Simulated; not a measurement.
A structure of silicene on silicene on silicene (facing Si atop Si, held by symmetry; silicene a predicted or substrate-bound sheet, here free) off equilibrium:

```xyz
6
Lattice="3.8471 0.0000 0.0000 -1.9235 3.3317 0.0000 0.0000 0.0000 26.0200" Properties=species:S:1:pos:R:3 pbc="T T T"
Si     0.0000     2.2211     9.0000
Si     1.9235     1.1106     9.4400
Si     1.9235     1.1106    12.7900
Si     0.0000     2.2211    13.2300
Si     0.0000     2.2211    16.5800
Si     1.9235     1.1106    17.0200
```

All values below come from PBE+D3(BJ) (plane waves to 420 eV, PAW). No spin–orbit coupling. Its k-point mesh 12×12×1, Fermi–Dirac width 0.05 eV. A dipole correction is on.

### Question
What forces act on the atoms (eV/Å, in the order given)?

### Answer
```csv
atom,Fx,Fy,Fz
Si1,0.000,0.000,-0.182
Si2,0.000,0.000,0.717
Si3,0.000,0.000,-0.765
Si4,0.000,0.000,0.765
Si5,0.000,0.000,-0.717
Si6,0.000,0.000,0.182
```
